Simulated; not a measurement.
Cell and atoms of liquid or glassy (it is in mid-quench) zirconia (Zr₂₀O₄₀): The frame is taken from the quench, at a set temperature of 2392 K (mean kinetic temperature of the ramp that ends there 2495 K), run with the CHGNet potential and a short-range wall. O atoms were pushed apart under 1.9 Å during the dynamics, to hinder bonds among them. The volume is set by the preparation, not predicted. It is a model cell: composition and starting density were chosen by hand, and all elements were melted together. The stretch lasted under a few ps.

```
ZrO2
1.0
    8.95743     0.00000     0.00000
    0.00000     8.95743     0.00000
    0.00000     0.00000     8.95743
Zr O
20 40
Direct
  0.08206   0.42020   0.89444
  0.07165   0.26596   0.56288
  0.11756   0.90236   0.38770
  0.43246   0.27517   0.41284
  0.90187   0.71448   0.69123
  0.08639   0.54330   0.23747
  0.24525   0.10949   0.07140
  0.57921   0.11371   0.00511
  0.43655   0.80458   0.30681
  0.47576   0.43920   0.04482
  0.65326   0.40263   0.69598
  0.37452   0.01623   0.66776
  0.68237   0.56046   0.39244
  0.83108   0.79430   0.06759
  0.18657   0.76980   0.95716
  0.53695   0.75034   0.89997
  0.90356   0.07883   0.77547
  0.74358   0.06339   0.42465
  0.93586   0.14429   0.13417
  0.25859   0.61703   0.59880
  0.44733   0.86619   0.06270
  0.63776   0.35468   0.44345
  0.54569   0.97968   0.81620
  0.09038   0.63750   0.77692
  0.60152   0.01470   0.24927
  0.74612   0.76422   0.88680
  0.35455   0.26065   0.94122
  0.84973   0.22516   0.57408
  0.34148   0.58246   0.94978
  0.55659   0.74291   0.47652
  0.70386   0.20771   0.81685
  0.84417   0.89891   0.32991
  0.27908   0.99104   0.88813
  0.79996   0.91592   0.63542
  0.75136   0.24117   0.18404
  0.64490   0.71769   0.16385
  0.47856   0.51551   0.25699
  0.05962   0.18313   0.92125
  0.98573   0.87593   0.85558
  0.42726   0.23046   0.17202
  0.60479   0.49034   0.87638
  0.10551   0.04928   0.62149
  0.22762   0.72059   0.20911
  0.04627   0.69062   0.45387
  0.50830   0.08393   0.51960
  0.99687   0.61106   0.03229
  0.02353   0.11981   0.34984
  0.33615   0.76790   0.75347
  0.91085   0.36289   0.81471
  0.33525   0.83065   0.50451
  0.06335   0.91961   0.13478
  0.86750   0.52161   0.26202
  0.18114   0.41313   0.69128
  0.43965   0.47987   0.60637
  0.80253   0.53725   0.60222
  0.79868   0.00867   0.01802
  0.24878   0.42210   0.39822
  0.11102   0.35202   0.12892
  0.27681   0.18559   0.54197
  0.29276   0.97646   0.24285
```

Calculation: PBE, scalar-relativistic without spin-orbit coupling (plane waves to 420 eV, PAW). Sampling: the zone centre alone; Fermi-Dirac width 0.1 eV; no spin polarisation.

### Question
What static pressure (without the ions' kinetic part) does the frame have on this sampling and cutoff?

### Answer
7.93 GPa

### Question
List the forces that the calculation returns.

### Answer

```tsv
atom	Fx	Fy	Fz
Zr1	2.58	0.78	1.96
Zr2	1.38	1.07	-2.91
Zr3	-1.24	1.87	-2.17
Zr4	-1.64	2.03	-2.66
Zr5	-0.43	3.56	-0.21
Zr6	-0.11	-0.93	2.60
Zr7	0.08	0.67	-0.69
Zr8	1.06	-2.01	1.75
Zr9	3.18	0.75	-4.68
Zr10	-2.37	-1.13	2.96
Zr11	1.27	-4.31	-1.83
Zr12	-2.99	-2.86	1.64
Zr13	-0.15	2.24	-3.60
Zr14	4.00	-0.37	6.85
Zr15	0.09	2.17	0.05
Zr16	-4.90	1.02	-0.02
Zr17	-1.37	-0.97	0.07
Zr18	-1.02	-1.19	-0.63
Zr19	-0.30	1.56	1.60
Zr20	1.10	-1.98	0.21
O21	0.08	-0.15	-1.46
O22	0.53	-1.46	1.24
O23	0.49	-0.81	0.25
O24	0.55	0.45	-0.79
O25	-0.71	-0.06	0.56
O26	0.14	-2.44	-5.32
O27	1.94	1.10	-2.56
O28	-0.05	-1.18	0.18
O29	-0.82	0.19	1.09
O30	3.68	-2.13	-0.43
O31	-2.11	-0.38	1.30
O32	1.72	-0.61	-0.49
O33	-1.72	0.26	1.11
O34	0.99	0.24	-0.64
O35	0.16	-0.26	-0.92
O36	0.64	-0.79	-0.67
O37	0.76	-0.10	0.22
O38	-0.30	-2.16	1.46
O39	1.00	-0.57	-0.09
O40	1.02	0.16	1.58
O41	0.57	2.74	1.86
O42	-2.75	-2.13	1.43
O43	-0.09	-1.24	0.37
O44	0.94	0.03	2.09
O45	4.13	0.47	-1.12
O46	1.17	1.12	-0.57
O47	-0.05	1.08	-0.29
O48	1.07	0.05	0.91
O49	-2.98	0.88	-1.98
O50	-5.01	1.86	-0.36
O51	-1.44	0.60	-1.11
O52	-0.50	0.58	1.76
O53	-0.32	-0.87	-0.38
O54	1.89	-0.39	0.55
O55	-0.58	1.07	-0.43
O56	-1.08	1.37	-1.58
O57	-3.01	1.13	0.04
O58	-0.01	-1.56	-0.42
O59	2.12	0.60	-0.15
O60	-0.26	1.33	3.47
```
(forces in eV/Å)
